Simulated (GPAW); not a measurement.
## Several settings converged on a (001) slab of Gd (cut from a parent of space group no. 194; 2 atoms in the cell)

```yaml
crystal:
  lattice:
    - [3.64089, 0.00000, 0.00000]
    - [-1.82045, 3.15310, 0.00000]
    - [0.00000, 0.00000, 16.89868]
  atoms:
    - { symbol: Gd, position: [0.66667, 0.33333, 0.58577], spin: 7.0 }
    - { symbol: Gd, position: [0.33333, 0.66667, 0.41423], spin: 7.0 }
```
(The spins are starting values, not results.)

Base method: PBE, GPAW PAW datasets PBE (gpaw-data 1.0.1) (plane waves; GPAW).

Base settings: spinpol = true; mode = pw; ecut = 850 eV; xc = PBE; kpts = 5 5 1; mesh shift (steps) = 0 0 0; occupations.name = fermi-dirac; occupations.width = 0.1 eV; nbands = -10; symmetry.symmorphic = false.

The count of work is k-points × plane waves × bands × iterations; it is no time. Core times come from one kind of shared machine, to one figure; runs under 30 s give none.

**The vacuum**

The mesh stays at the base's, so the ladder's end is converged at best in this setting alone.

Only quantities that move along the ladder and can be compared are tabulated.

| vacuum between outermost atoms (Å) | free energy less the last step's (meV/atom) | largest difference of a force vector from the last step's (eV/Å) | net moment (μB/atom) | count of work / last | core time / last (rough) |
|---|---|---|---|---|---|
| 3.0 | -645.02 | 0.480 | 7.461 | 0.22 | 0.3 |
| 4.0 | -299.26 | 0.695 | 7.678 | 0.17 | 0.2 |
| 5.0 | -96.68 | 0.386 | 7.742 | 0.19 | 0.2 |
| 6.0 | -17.35 | 0.185 | 7.723 | 0.25 | 0.2 |
| 7.0 | 3.72 | 0.072 | 7.763 | 0.27 | 0.4 |
| 10.0 | 0.75 | 0.019 | 7.728 | 0.32 | 0.3 |
| 14.0 | 0.03 | 0.015 | 7.714 | 0.47 | 0.4 |
| 30.0 | 0.00 | 0.000 | 7.711 | 1.0 | 1 |

Smallest vacuum between outermost atoms (Å) that holds the forces within 0.02 eV/Å: not settled: the last two steps still differ by 0.015 eV/Å, over half the tolerance, so the ladder does not show it.

Smallest vacuum between outermost atoms (Å) that holds the free energy within 5 meV/atom of the last step, with all finer ones: 7.0, at 0.27 of the last step's count of work and about 0.4 of the last step's time; the step before is off by 17 meV/atom.

Smallest vacuum between outermost atoms (Å) that holds the net moment within 0.01 μB/atom of the last step, with all finer ones: 14.0, at about 0.4 of the last step's time; the step before is off by 0.016 μB/atom.

**The k-point mesh**

Only quantities that move along the ladder and can be compared are tabulated.

```csv
kpts,free energy less the last step's (meV/atom),largest difference of a force vector from the last step's (eV/Å),net moment (μB/atom),count of work / last,core time / last (rough)
2 2 1,-772.89,0.121,7.096,0.15,0.2
3 3 1,14.82,0.028,7.865,0.36,0.6
4 4 1,13.11,0.104,8.093,0.37,0.6
5 5 1,-3.07,0.002,7.715,0.32,0.6
7 7 1,-0.29,0.005,7.777,0.98,1
9 9 1,0.14,0.001,7.796,1.1,1
10 10 1,0.00,0.000,7.760,1.0,1
```

Coarsest kpts that holds the net moment within 0.05 μB/atom: not settled: the last two steps still differ by 0.036 μB/atom, over half the tolerance, so the ladder does not show it.

**The plane-wave cutoff**

The mesh stays at the base's, so the ladder's end is converged at best in this setting alone.

Only quantities that move along the ladder and can be compared are tabulated.

| ecut | free energy less the last step's (meV/atom) | largest difference of a force vector from the last step's (eV/Å) | count of work / last | core time / last (rough) |
|---|---|---|---|---|
| 425 eV | 105.75 | 0.017 | 0.21 | 0.2 |
| 510 eV | 35.47 | 0.014 | 0.38 | 0.3 |
| 595 eV | 29.35 | 0.008 | 0.38 | 0.5 |
| 720 eV | 12.07 | 0.017 | 0.54 | 0.5 |
| 850 eV | 5.10 | 0.008 | 0.61 | 0.6 |
| 1020 eV | 2.36 | 0.023 | 1.4 | 1 |
| 1275 eV | 0.00 | 0.000 | 1.0 | 1 |

Coarsest ecut that holds the forces within 0.02 eV/Å: not settled: the last two steps still differ by 0.023 eV/Å, over half the tolerance, so the ladder does not show it.

Coarsest ecut that holds the free energy within 2 meV/atom: not settled: the last two steps still differ by 2.4 meV/atom, over half the tolerance, so the ladder does not show it.

On the base run: the starting cell has typed, rounded lattice constants, without a prior relaxation at this level. The slab is cut from that crystal, and its faces are unrelaxed. Its lattice was rescaled by up to half a per cent. The magnetic order is the one reached from the typed start; others were not searched systematically. With U or open f shells several self-consistent states can exist. The f electrons are in the valence without U or exact exchange, which can misplace them near the Fermi level. Spin-orbit terms, which matter for f shells, are left out. Without a gap this mesh is coarse (it stands for a supercell whose shortest in-plane vector is 18 Å).
